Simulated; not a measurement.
Consider SrTe in the rock salt structure (space group Fm-3m, No. 225; a = 6.607 Å). Axes: x, y, z lie along the cube axes.

Computed with plane-wave PAW DFT at the PBEsol level (unnamed code 420 eV), no spin-orbit coupling.

A first run, uniaxial strain ε_xx = −0.58 %, gives secant values C11 ≈ 90 GPa and C12 ≈ 10 GPa from its stress. A second run applies biaxial strain +1.62 %, plane normal [001], relaxed out of plane.

Task: What does linear elasticity predict for −ε⊥/ε∥ in the second run, and what does the run give?

Result: Linear elasticity: 2 C12/C11 = 0.22. The run gives 0.24; any difference comes from nonlinear terms at these strains and numerical noise.

Whether these cells are dynamically stable was not tested.
